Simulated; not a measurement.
Consider Ni$_{3}$Sn$_{4}$ (space group C2/m, No. 12; non-magnetic).

```
CELL_PARAMETERS angstrom
      6.15365    -2.04983     0.00000
      6.15365     2.04983     0.00000
     -1.37363     0.00000     5.08993
ATOMIC_POSITIONS crystal
  Ni 0.00000 0.00000 0.00000
  Ni 0.78393 0.78393 0.66394
  Ni 0.21607 0.21607 0.33606
  Sn 0.57245 0.57245 0.31293
  Sn 0.42755 0.42755 0.68707
  Sn 0.82848 0.82848 0.18808
  Sn 0.17152 0.17152 0.81192
```

Cartesian axes are those of the cell as printed.

Structures relaxed with PBE/PAW, without spin-orbit coupling, earlier PAW set.

Base:

Simulated powder pattern, Co Kα, λ = 1.79026 Å (kinematic, ideal powder, no thermal factors, no anomalous dispersion; the 8 strongest lines at most, above 2 %, up to 2θ = 90°):

```
2θ (°)  I/Imax (%)       hkl
------  ----------  --------
35.15          100     (111)
35.73           43  (4 0 -1)
36.63           63     (310)
38.55           38  (3 1 -1)
45.64           39     (311)
50.36           96  (3 1 -2)
51.62           62     (510)
51.79           60     (020)
```

Perturbation: the cell is compressed by 4.18 % along z with no lateral relaxation, atoms relaxed at fixed cell.

Q: Where do the lines fall after the change?

A: 
Simulated powder pattern, Co Kα, λ = 1.79026 Å (kinematic, ideal powder, no thermal factors, no anomalous dispersion; the 8 strongest lines at most, above 2 %, up to 2θ = 90°):

| 2θ (°) | d (Å) | I/Imax (%) | hkl |
|---|---|---|---|
| 35.82 | 2.911 | 100 | (111) |
| 35.90 | 2.905 | 44 | (4 0 -1) |
| 36.69 | 2.844 | 64 | (310) |
| 38.77 | 2.697 | 40 | (3 1 -1) |
| 46.42 | 2.271 | 41 | (311) |
| 51.49 | 2.061 | 94 | (3 1 -2) |
| 51.74 | 2.051 | 64 | (510) |
| 51.79 | 2.050 | 62 | (020) |

The indices refer to the base's conventional cell; one index is shown for lines that coincide.

The cells carry an imposed strain or load. Stability against distortions was not tested. Starting moments died away, wholly or in part, for the base; another magnetic solution may exist. All final runs are without spin polarisation.
